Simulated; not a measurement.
Take ReB2 (space group P6_3/mmc, No. 194; a = 2.890 Å, c = 7.454 Å) as the base. Axes: x lies along a and z along c of the hexagonal cell.

Perturbation: uniaxial stress, 0.5 GPa compression along z, with the cell and atoms free to relax against it.

Levels (PAW): PBEsol (420 eV, no SOC); PBEsol+SOC (420 eV, spin-orbit coupling included).

The geometry is relaxed with PBEsol.

```
Property           Value
---------------  -------
PBEsol pressure  0.2 GPa
```

With PBEsol+SOC at the same geometry, the pressure falls by 0.2 GPa, from 0.2 GPa to 0.0 GPa.

Single points use the geometry relaxed with PBEsol. Differences between runs with and without spin-orbit coupling are approximate. Load acts through the strain it causes; cell and atoms are relaxed under it. Stability under load was not tested beyond the relaxation. The runs without spin-orbit coupling are not spin-polarised.
